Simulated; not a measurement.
We look at the formation energy of SnS (Pnma) from the elements. Reaction: S (Fddd) + Sn (white tin) → SnS (Pnma). Negative: the products are lower in energy. The value is per atom of the solid.

SnS (Pnma), 8 atoms in the cell, k-point mesh 8×8×4 on the run's own vectors.
```cif
data_S4Sn4
_chemical_formula_sum 'Sn4 S4'
_space_group_name_H-M_alt 'P 1'
_space_group_IT_number 1
_cell_length_a 3.99814
_cell_length_b 4.26485
_cell_length_c 11.14880
_cell_angle_alpha 90.000
_cell_angle_beta 90.000
_cell_angle_gamma 90.000
loop_
_space_group_symop_operation_xyz
  'x, y, z'
loop_
_atom_site_label
_atom_site_type_symbol
_atom_site_fract_x
_atom_site_fract_y
_atom_site_fract_z
_atom_site_occupancy
Sn1 Sn 0.25000 0.38730 0.61831 1
Sn2 Sn 0.75000 0.61270 0.38169 1
Sn3 Sn 0.75000 0.88730 0.88169 1
Sn4 Sn 0.25000 0.11270 0.11831 1
S1 S 0.25000 0.02523 0.35299 1
S2 S 0.75000 0.97477 0.64701 1
S3 S 0.75000 0.52523 0.14701 1
S4 S 0.25000 0.47477 0.85299 1
```

S (Fddd), 32 atoms in the cell, k-point mesh 4×4×4 on the run's own vectors. Conventional cell: a = 10.321 Å, b = 12.692 Å, c = 24.375 Å, α = 90.00°, β = 90.00°, γ = 90.00°.

Sn (white tin, I4₁/amd), 2 atoms in the cell, k-point mesh 22×22×22 on the run's own vectors. Conventional cell: a = b = 5.863 Å, c = 3.168 Å, α = β = γ = 90.00°.

Plane-wave PAW calculations with the program, its default PAW set, cutoff 500 eV. The structures are at rest with PBE+D3(BJ); other levels are single points on them, but for the rows marked own geometry. Neutral cells; Fermi-Dirac smearing of at most 0.10 eV in the solids, energies taken to zero width. The lattices are those relaxed with PBE+D3(BJ), so at other levels the solids can be strained, which adds to the spread. Larger cells are relaxed from a start prepared with the learned potential CHGNet, on a coarser mesh till forces fall under 0.03 eV/Å, which some starts already meet. No zero-point or thermal terms. Cells are local rest points, mostly with their start's symmetry. The runs are scalar-relativistic, without spin-orbit coupling.

### Question
Predict the value from r2SCAN+D4.

### Answer
-0.55 eV/atom, for S (Fddd) + Sn (white tin) → SnS (Pnma).

### Question
How does the value move with the functional?

### Answer
```
Level                     value (eV/atom)  less r2SCAN+D4
------------------------  ---------------  --------------
r2SCAN+D4 (own geometry)            -0.57           -0.02
```

The levels shown span only 0.02 eV/atom, too little to tell them apart.
